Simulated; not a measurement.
Pressure series in MnGe

Base system: MnGe (space group P2_13, No. 198; ferromagnetic; a cell from a computed database, its experimental status unchecked).

```yaml
crystal:
  lattice:
    - [4.67866, 0.00000, 0.00000]
    - [0.00000, 4.67866, 0.00000]
    - [0.00000, 0.00000, 4.67866]
  atoms:
    - { symbol: Mn, position: [0.63738, 0.13738, 0.36262] }
    - { symbol: Mn, position: [0.86262, 0.86262, 0.86262] }
    - { symbol: Mn, position: [0.13738, 0.36262, 0.63738] }
    - { symbol: Mn, position: [0.36262, 0.63738, 0.13738] }
    - { symbol: Ge, position: [0.34325, 0.84325, 0.65675] }
    - { symbol: Ge, position: [0.15675, 0.15675, 0.15675] }
    - { symbol: Ge, position: [0.84325, 0.65675, 0.34325] }
    - { symbol: Ge, position: [0.65675, 0.34325, 0.84325] }
```

Cell and atoms are relaxed at each pressure.

Method: PBEsol, no spin-orbit coupling.

```json
[
 {"pressure (GPa)": "0", "volume per atom (Å³/atom)": "12.802"},
 {"pressure (GPa)": "0.3", "volume per atom (Å³/atom)": "?"},
 {"pressure (GPa)": "0.7", "volume per atom (Å³/atom)": "12.739"},
 {"pressure (GPa)": "1.5", "volume per atom (Å³/atom)": "12.667"},
 {"pressure (GPa)": "3", "volume per atom (Å³/atom)": "12.524"},
 {"pressure (GPa)": "5", "volume per atom (Å³/atom)": "12.156"}
]
```

Task: Fit the third-order Birch–Murnaghan form P(V) = (3B₀/2)[(V₀/V)^(7/3) − (V₀/V)^(5/3)]·[1 + (3/4)(B₀′ − 4)((V₀/V)^(2/3) − 1)] (squares taken in P) to the rows shown and predict the withheld row.

Result: Least squares on the printed values gives V₀ = 12.799 Å³/atom, B₀ = 161 GPa, B₀′ = -13.4; this predicts 12.775 Å³/atom, and the run gives 12.775 Å³/atom, in agreement. The volume falls far more steeply between 3 and 5 GPa than below, which points to a change of electronic or magnetic state. The fit runs across it, so the negative B₀′ and the B₀ that goes with it only serve to interpolate and aren't elastic properties of the phase at zero pressure.

Other magnetic orders, which the real material may have, were not ruled out. Load acts through the strain it causes; cell and atoms are relaxed under it. Whether these cells are dynamically stable was not tested. Competing high-pressure phases were not computed.
